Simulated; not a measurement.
Start from MgTe in the zinc blende structure (space group F-43m, No. 216).

```
CELL_PARAMETERS angstrom
      0.00000     3.25469     3.25469
      3.25469     0.00000     3.25469
      3.25469     3.25469     0.00000
ATOMIC_POSITIONS crystal
  Mg 0.00000 0.00000 0.00000
  Te 0.25000 0.25000 0.25000
```

Calculations: PBE (plane waves to 420 eV, PAW, no spin-orbit coupling).

Strains are applied to the cell and any free atomic positions relax.

One change was made to it. Results:

The valley order (the lowest conduction-band minima on the path, energy above the VBM, named in the base's zone) becomes Γ 2.02 eV; X along ⟨100⟩ 2.97 eV; L along ⟨111⟩ 2.98 eV (base: Γ 2.33 eV; X along ⟨100⟩ 2.88 eV; L along ⟨111⟩ 3.17 eV); the electron mass goes from 0.17 mₑ (at Γ) to 0.16 mₑ (at Γ); the pressure drops by 2.15 GPa (-0.01 GPa → -2.16 GPa).

### Question
Which of these changes matches the shifts?
A. isotropic strain +2.50 %
B. isotropic strain −2.50 %
C. isotropic strain +1.00 %
D. isotropic strain +3.00 %

### Answer
A, isotropic strain +2.50 %. The mean gap deformation potential ΔEg/Δln V is -4.2 eV. For comparison, the valley order in the other runs: isotropic strain +3.00 % gives Γ 1.96 eV; L along ⟨111⟩ 2.95 eV; X along ⟨100⟩ 2.99 eV; isotropic strain −2.50 % gives Γ 2.67 eV; X along ⟨100⟩ 2.77 eV; L along ⟨111⟩ 3.36 eV; isotropic strain +1.00 % gives Γ 2.20 eV; X along ⟨100⟩ 2.92 eV; L along ⟨111⟩ 3.10 eV.

Spin-orbit coupling, missing from the scalar runs, can matter with Te. Masses are band curvatures over ±0.01 Å⁻¹ around the edge. Stability against distortions was not tested.

The program is a quantum-chemistry and plane-wave code.
